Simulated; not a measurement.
For W2C (P-3m1, No. 164, 3 atoms in the cell; start mp-1008625), PBE-D3(BJ) (plane waves, PAW) gives:

- lattice constant a = 3.034 Å
- c axis length = 4.657 Å

Task: What does HSE06 (plane waves, PAW) give for the same quantities?

Result: 
- lattice constant a: 3.042 Å (grows by 0.3 %)
- lattice parameter c: 4.630 Å (decreases by 0.6 %)

Changes are worked out from the printed values.

Unless a cell is named, each level is at its own relaxed cell (PBE-D3(BJ) 12.38, HSE06 12.37 Å³/atom).

Levels without +SOC leave out spin–orbit coupling, which shifts energies and cells of such heavy elements.

Caveats: exact exchange on metals is sensitive to the k mesh and can open a false gap (HSE06); the relaxation could not lower the start's symmetry, so the cell can be a saddle point above a distorted one (PBE-D3(BJ), HSE06); the run warned that the count of filled bands differs between k points (HSE06). The program's density-functional and Hartree–Fock values are scalar-relativistic unless marked +SOC, with PAW data made under PBE.

A start named mp-… is a Materials Project structure, which need not be a measured phase.
